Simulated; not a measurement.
Response to strain in Cu3SbS4

Start from Cu3SbS4 (space group I-42m, No. 121).

```
CELL_PARAMETERS angstrom
     -2.66991     2.66991     5.31753
      2.66991    -2.66991     5.31753
      2.66991     2.66991    -5.31753
ATOMIC_POSITIONS crystal
  S  0.59913 0.59913 0.46589
  S  0.40087 0.86676 0.00000
  S  0.13324 0.13324 0.53411
  S  0.86676 0.40087 0.00000
  Sb 0.00000 0.00000 0.00000
  Cu 0.25000 0.75000 0.50000
  Cu 0.75000 0.25000 0.50000
  Cu 0.50000 0.50000 0.00000
```

Strains are applied to the cell and any free atomic positions relax.

Calculations: PBEsol (PAW, no spin-orbit coupling).

Notes on the quantities. pressure: mean of the normal stresses, compression positive; energy relative to the base: free energy F.

| case | pressure | volume per atom | energy relative to the base |
|---|---|---|---|
| base | 0.0 GPa | 18.95 Å³ | 0 meV/atom |
| isotropic strain +0.75 % | -1.7 GPa | 19.38 Å³ | +2.4 meV/atom |
| isotropic strain +1.50 % | -3.3 GPa | 19.82 Å³ | +9.2 meV/atom |
| isotropic strain +2.25 % | -4.6 GPa | 20.26 Å³ | +20 meV/atom |
| isotropic strain +3.00 % | -5.9 GPa | 20.71 Å³ | +35 meV/atom |

No phonon test of stability was made. All final runs are without spin polarisation.
